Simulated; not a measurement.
Structure of molten carbon (C72) (periodic cell): The frame is taken from the liquid, at a set temperature of 4500 K (mean kinetic temperature of the stretch 4447 K), run with the CHGNet potential and a short-range wall. The volume is set by the preparation, not predicted. It is a model cell: composition and starting density were chosen by hand, and all elements were melted together. Levels lie close to the Fermi energy in this frame, and no moments were tried. The stretch lasted under a few ps.

```
C
1.0
    8.48097     0.00000     0.00000
    0.00000     8.48097     0.00000
    0.00000     0.00000     8.48097
C
72
Cartesian
  7.18235   5.32528   5.82437
  6.49846   0.36997   0.93657
  0.60248   0.19065   4.15608
  2.81456   6.99032   3.30181
  6.64352   7.45035   0.59067
  4.95611   0.59637   6.45419
  1.48110   1.10086   1.90271
  0.66712   6.96934   2.40882
  0.73823   2.66962   4.16270
  5.63651   5.91563   6.82048
  3.89306   0.19275   8.32758
  2.99618   7.67916   6.28267
  3.91367   0.02691   1.57658
  4.91602   4.31574   3.93227
  4.40864   5.49567   3.55074
  2.88150   7.73086   7.64776
  3.38686   5.60589   5.76513
  7.38725   3.38842   1.92262
  0.83828   6.96824   0.19222
  2.80936   2.93436   0.84785
  2.81785   0.42433   5.45428
  5.12202   0.95302   1.43741
  7.90047   6.70931   8.29979
  4.40995   2.83088   5.79545
  7.65421   1.06563   0.72303
  2.76323   5.24609   0.11904
  0.47096   4.56136   0.54594
  1.36030   7.20960   3.73862
  6.38704   6.66432   1.66601
  3.21199   3.09783   5.34109
  4.09837   0.99552   5.34115
  4.89594   5.80220   2.07015
  5.54328   0.80258   4.27116
  3.78332   3.18294   0.14801
  6.31475   3.09433   7.85040
  4.94342   2.73003   8.11474
  7.38537   2.41794   8.14442
  1.48073   0.80001   5.34852
  6.38311   4.00148   5.70475
  1.96911   3.26452   4.96839
  2.76550   0.57260   1.65834
  6.93975   6.87580   4.26637
  0.58451   1.08609   3.17479
  4.57104   1.32465   7.60758
  1.00519   6.27923   4.89197
  7.87113   2.51061   4.11912
  8.43619   5.15429   6.71433
  4.47808   5.29004   6.71937
  3.86128   4.64918   8.19623
  1.39972   0.93371   8.01276
  6.37646   8.18036   5.19962
  6.90196   2.41691   2.95780
  7.34178   2.89797   5.62946
  1.97447   6.26956   6.17868
  3.36092   5.79977   4.36300
  8.08963   5.53320   7.84588
  6.10950   1.54267   3.10725
  0.73907   1.13790   0.90672
  5.33785   3.50659   5.08869
  2.41025   6.67746   8.25195
  1.84517   4.33121   0.81661
  7.29509   6.89945   2.66070
  4.67988   4.99865   1.01827
  3.90839   7.12786   2.25305
  7.80536   6.30941   4.98310
  0.97436   1.36944   6.74840
  1.27357   6.32005   1.48996
  8.04612   2.28826   6.67845
  6.27810   3.65314   0.86940
  5.74789   7.45942   7.66537
  5.93631   8.10112   6.36100
  8.23877   3.63934   0.97349
```

Calculation: PBE, scalar-relativistic without spin-orbit coupling (plane waves to 420 eV, PAW). Sampling: one k-point at (1/4, 1/4, 1/4); Fermi-Dirac width 0.1 eV; no spin polarisation. One k-point is coarse where levels lie close to the Fermi energy, as here: forces can move by some tenths of an eV/Å on a denser mesh.

What static pressure (without the ions' kinetic part) does the frame have on this sampling and cutoff?

5.68 GPa

Predict the force on each atom.


| atom | Fx | Fy | Fz |
|---|---|---|---|
| C1 | -0.20 | -1.15 | 2.04 |
| C2 | -1.03 | 1.04 | 0.91 |
| C3 | 4.65 | -1.41 | 2.34 |
| C4 | 2.38 | -1.92 | 2.25 |
| C5 | -0.27 | -0.71 | -6.86 |
| C6 | -1.62 | 2.84 | -0.26 |
| C7 | 2.77 | -2.49 | 7.90 |
| C8 | -4.54 | 0.10 | 6.25 |
| C9 | 3.39 | -0.36 | -0.44 |
| C10 | 3.19 | 3.20 | 1.03 |
| C11 | 0.53 | -0.35 | -0.77 |
| C12 | -4.65 | -0.47 | -2.01 |
| C13 | 5.82 | -2.62 | -0.95 |
| C14 | 1.21 | -2.12 | 2.90 |
| C15 | 5.75 | -5.73 | -1.27 |
| C16 | 5.54 | 7.44 | -0.17 |
| C17 | -2.30 | 1.33 | 0.26 |
| C18 | -7.37 | -2.28 | 2.16 |
| C19 | 2.53 | -2.57 | 0.81 |
| C20 | -7.54 | 0.43 | 4.01 |
| C21 | 1.43 | -2.58 | 0.10 |
| C22 | 5.38 | -0.42 | 1.73 |
| C23 | -0.08 | 8.34 | 3.68 |
| C24 | -2.48 | -3.95 | -0.01 |
| C25 | 2.56 | 4.62 | -1.78 |
| C26 | -5.78 | 4.01 | 1.30 |
| C27 | 5.12 | 1.75 | -1.51 |
| C28 | -1.42 | 1.47 | -0.71 |
| C29 | -1.31 | -2.95 | 5.81 |
| C30 | -7.08 | 0.41 | -1.72 |
| C31 | 4.68 | 1.63 | -1.22 |
| C32 | -1.91 | 7.06 | 2.11 |
| C33 | 1.29 | -0.72 | -0.08 |
| C34 | 4.31 | 4.48 | -3.37 |
| C35 | -7.34 | 4.91 | 5.02 |
| C36 | 1.30 | -8.11 | -3.86 |
| C37 | 7.76 | -5.58 | -3.51 |
| C38 | -3.56 | 0.81 | 2.27 |
| C39 | 8.83 | 0.13 | 1.97 |
| C40 | -1.46 | -2.71 | -1.70 |
| C41 | -6.32 | 5.41 | 1.33 |
| C42 | -3.84 | 7.67 | -6.82 |
| C43 | 4.13 | 2.53 | -0.54 |
| C44 | -0.39 | -1.50 | 3.34 |
| C45 | -3.01 | 1.42 | 1.12 |
| C46 | -0.29 | 3.32 | 4.28 |
| C47 | -0.90 | -3.06 | -5.28 |
| C48 | -4.23 | -0.65 | 0.71 |
| C49 | 5.94 | 1.85 | -0.24 |
| C50 | -1.87 | 0.80 | -0.90 |
| C51 | 1.85 | -1.48 | -13.72 |
| C52 | 11.53 | 10.03 | -0.73 |
| C53 | 2.61 | -1.95 | -0.71 |
| C54 | 1.27 | -0.06 | -3.66 |
| C55 | 0.09 | 4.06 | -2.55 |
| C56 | 0.97 | -3.63 | 4.53 |
| C57 | -12.85 | -10.93 | 2.25 |
| C58 | -7.66 | -1.09 | -11.80 |
| C59 | -3.04 | 4.88 | -5.84 |
| C60 | -6.71 | -7.36 | 2.04 |
| C61 | 2.00 | 0.17 | -2.52 |
| C62 | 1.02 | -0.18 | 3.10 |
| C63 | 2.50 | -4.01 | -4.03 |
| C64 | -2.62 | 0.89 | 0.99 |
| C65 | 8.71 | -5.77 | 3.48 |
| C66 | -2.65 | -0.45 | -1.16 |
| C67 | -1.64 | 1.65 | -3.47 |
| C68 | 2.05 | -1.43 | 2.77 |
| C69 | -1.79 | 2.53 | 0.27 |
| C70 | 1.23 | -5.01 | -0.67 |
| C71 | -2.48 | 0.31 | 9.12 |
| C72 | -2.05 | -3.76 | 0.67 |
(forces in eV/Å)
